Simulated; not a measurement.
Start of a relaxation of Ir-slab on hBN (a run towards one local minimum of the spacing) (layers strained to one cell):

```xyz
46
Lattice="7.5265 0.0000 0.0000 -3.7632 6.5181 0.0000 0.0000 0.0000 27.7510" Properties=species:S:1:pos:R:3 pbc="T T T"
B      0.0000     1.4485     9.5000
B     -1.2544     3.6212     9.5000
B     -2.5088     5.7939     9.5000
B      2.5088     1.4485     9.5000
B      1.2544     3.6212     9.5000
B      0.0000     5.7939     9.5000
B      5.0176     1.4485     9.5000
B      3.7632     3.6212     9.5000
B      2.5088     5.7939     9.5000
N      1.2544     0.7242     9.5000
N      0.0000     2.8969     9.5000
N     -1.2544     5.0696     9.5000
N      3.7632     0.7242     9.5000
N      2.5088     2.8969     9.5000
N      1.2544     5.0696     9.5000
N      6.2721     0.7242     9.5000
N      5.0176     2.8969     9.5000
N      3.7632     5.0696     9.5000
Ir     0.0000     0.0000    11.6000
Ir    -0.5376     2.7935    11.6000
Ir    -1.0752     5.5869    11.6000
Ir     2.1504     1.8623    11.6000
Ir     1.6128     4.6558    11.6000
Ir     4.8384     0.9312    11.6000
Ir     4.3008     3.7246    11.6000
Ir     3.2256     4.9662    13.8170
Ir     6.4513     1.2415    13.8170
Ir    -1.6128     4.0350    13.8170
Ir     1.6128     0.3104    13.8170
Ir     1.0752     3.1039    13.8170
Ir     0.5376     5.8973    13.8170
Ir     3.7632     2.1727    13.8170
Ir     2.1504     6.2077    16.0340
Ir     5.3760     2.4831    16.0340
Ir    -2.6880     5.2766    16.0340
Ir     0.5376     1.5519    16.0340
Ir     0.0000     4.3454    16.0340
Ir     3.2256     0.6208    16.0340
Ir     2.6880     3.4142    16.0340
Ir     0.0000     0.0000    18.2511
Ir    -0.5376     2.7935    18.2511
Ir    -1.0752     5.5869    18.2511
Ir     2.1504     1.8623    18.2511
Ir     1.6128     4.6558    18.2511
Ir     4.8384     0.9312    18.2511
Ir     4.3008     3.7246    18.2511
```

Level of theory: PBE+D3(BJ) (plane waves to 420 eV, PAW). Scalar-relativistic, without spin–orbit coupling. Its k-point mesh 5×5×1, Fermi–Dirac width 0.05 eV. A dipole correction is on.

Held fixed: the whole cell; x and y of atoms 33, 34, 35, 36, 37, 38, 39, 40, 41, 42, 43, 44, 45, 46 are held; free forces relaxed under 0.02 eV/Å.

**Question.** What does it relax into, and how much energy is released?

**Answer.** The energy falls by 5.550 eV, and the end has space group P3, which the start had and the run cannot lower; the largest move of an atom within the cell is 0.662 Å (N10).

```xyz
46
Lattice="7.5265 0.0000 0.0000 -3.7632 6.5181 0.0000 0.0000 0.0000 27.7510" Properties=species:S:1:pos:R:3 pbc="T T T"
B     -0.0010     1.4461     8.8667
B     -1.2570     3.6218     8.9025
B     -2.5104     5.7959     8.8667
B      2.5087     1.4475     8.8643
B      1.2552     3.6187     8.9025
B      0.0018     5.7958     8.9025
B      5.0186     1.4489     8.8643
B      3.7624     3.6218     8.8643
B      2.5113     5.7942     8.8667
N      1.2537     0.7248     8.8381
N     -0.0027     2.8961     8.9012
N     -1.2538     5.0724     8.9012
N      3.7649     0.7241     8.8552
N      2.5079     2.8956     8.8552
N      1.2565     5.0677     8.9012
N      6.2719     0.7233     8.8381
N      5.0169     2.8984     8.8552
N      3.7641     5.0700     8.8381
Ir     0.0000     0.0000    12.1402
Ir    -0.5252     2.7903    12.1297
Ir    -1.0841     5.5777    12.1297
Ir     2.1555     1.8608    12.1370
Ir     1.6093     4.6681    12.1297
Ir     4.8372     0.9363    12.1370
Ir     4.2970     3.7210    12.1370
Ir     3.2234     4.9631    14.2567
Ir     6.4497     1.2450    14.2567
Ir    -1.6106     4.0304    14.2584
Ir     1.6166     0.3099    14.2567
Ir     1.0781     3.1081    14.2584
Ir     0.5325     5.8977    14.2584
Ir     3.7632     2.1727    14.2618
Ir     2.1504     6.2077    16.3997
Ir     5.3760     2.4831    16.4023
Ir    -2.6880     5.2766    16.3997
Ir     0.5376     1.5519    16.3997
Ir     0.0000     4.3454    16.4013
Ir     3.2256     0.6208    16.4023
Ir     2.6880     3.4142    16.4023
Ir     0.0000     0.0000    18.5241
Ir    -0.5376     2.7935    18.5249
Ir    -1.0752     5.5869    18.5249
Ir     2.1504     1.8623    18.5258
Ir     1.6128     4.6558    18.5249
Ir     4.8384     0.9312    18.5258
Ir     4.3008     3.7246    18.5258
```
